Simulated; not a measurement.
## Response to strain in Al2Au

Consider Al$_{2}$Au (space group Fm-3m, No. 225; a = 6.061 Å; relaxed with 0.1 eV smearing). Axes: x, y, z lie along the cube axes.

Strains are applied to the cell and any free atomic positions relax.

Computed with Kohn–Sham DFT with the PBE functional, run with PAW and 420 eV plane waves, spin-orbit coupling left out.

Notes on the quantities. energy relative to the base: free energy F.

```tsv
change	largest internal atomic displacement	energy relative to the base	shortest interatomic distance
base	–	0 meV/atom	2.625 Å
tensor shear ε_xy = +2.00 %	0.038 Å	+4.6 meV/atom	2.612 Å
tensor shear ε_xy = +1.71 %	0.032 Å	+3.4 meV/atom	2.614 Å
tensor shear ε_xy = +0.57 %	?	+0.4 meV/atom	2.621 Å
tensor shear ε_xy = +1.14 %	0.022 Å	?	2.617 Å
tensor shear ε_xy = +1.43 %	0.027 Å	+2.4 meV/atom	2.615 Å
tensor shear ε_xy = +0.86 %	?	+0.9 meV/atom	2.619 Å
tensor shear ε_xy = +0.29 %	–	+0.1 meV/atom	2.622 Å
```

Q: What belongs in the blanks?

A: 
- tensor shear ε_xy = +0.57 %, largest internal atomic displacement: 0.011 Å
- tensor shear ε_xy = +1.14 %, energy relative to the base: +1.5 meV/atom
- tensor shear ε_xy = +0.86 %, largest internal atomic displacement: 0.016 Å

Whether these cells are dynamically stable was not tested.
